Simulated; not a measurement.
Consider a 20-atom cell of (Ba,Sr)ZrS3 started in the GdFeO3-type perovskite structure, site fractions Ba 0.250, Sr 0.750, short-range order -0.33 in the first shell of the mixed sites (0 is random, a negative value favours unlike neighbours), space group Pm at the end. Its start:

```xyz
20
Lattice="0.0012 0.0000 6.8560 7.2018 0.0000 0.0012 0.0000 9.9063 0.0000" Properties=species:S:1:pos:R:3 pbc="T T T"
Sr     0.5619     2.4766     0.1736
Ba     6.7399     7.4297     6.7052
Sr     3.0684     7.4297     3.6382
Sr     4.1180     2.4766     3.2334
Zr    -0.0039     0.0295     3.4306
Zr     3.6131     0.0166    -0.0020
Zr     3.6131     4.9365    -0.0020
Zr    -0.0039     4.9236     3.4306
S      6.9911     2.4766     4.1163
S      0.1711     7.4297     2.9117
S      3.6549     7.4297     0.6532
S      3.4789     2.4766     6.1924
S      1.4843     9.5386     5.4780
S      5.7689     0.4844     1.3337
S      2.1431     0.5001     2.0676
S      5.0157     9.4512     4.7375
S      5.0157     5.4082     4.7375
S      2.1431     4.4531     2.0677
S      5.7689     4.4688     1.3337
S      1.4843     5.3208     5.4780
```

Methods: PBE (plane waves to 420 eV, PAW); HSE06 (plane waves to 420 eV, PAW). Geometries and values that name no level are of the first. Scalar-relativistic, without spin–orbit coupling; PBE gaps are too small against experiment. Its k-point mesh 3×3×2, Fermi–Dirac width 0.01 eV. HSE06 ran on meshes of its own (2×2×2); its edges and gaps are taken over the mesh and over extra points off it, mostly where PBE has its edges.

Q: Predict the alloy's volume, bond lengths and gap.

A: 
```
Quantity                                                                                                                                                                                                                  Result
----------------------------------------------  --------------------------------------------------------------------------------------------------------------------------------------------------------------------------------
volume per atom                                                                                                                                                                                                         24.25 Å³
S–Sr bonds                                                                                                                                                                          3.160 Å on average, from 2.990 to 3.455 (24)
S–Zr bonds                                                                                                                                                                          2.565 Å on average, from 2.539 to 2.608 (24)
Sr–Zr bonds                                                                                                                                                                         4.140 Å on average, from 3.888 to 4.401 (18)
Ba–S bonds                                                                                                                                                                           3.313 Å on average, from 3.106 to 3.841 (9)
check of the structure type                     not passed: over a tenth of the atoms count other neighbours than the ideal type within 1.2 times their shortest bond (scaled by covalent radii), so no mixing enthalpy is given
PBE gap over the mesh and listed points off it                                                                                                                                                                           1.22 eV
HSE06 gap (2×2×2 mesh)                                                                                                                                                                                                   2.00 eV
```
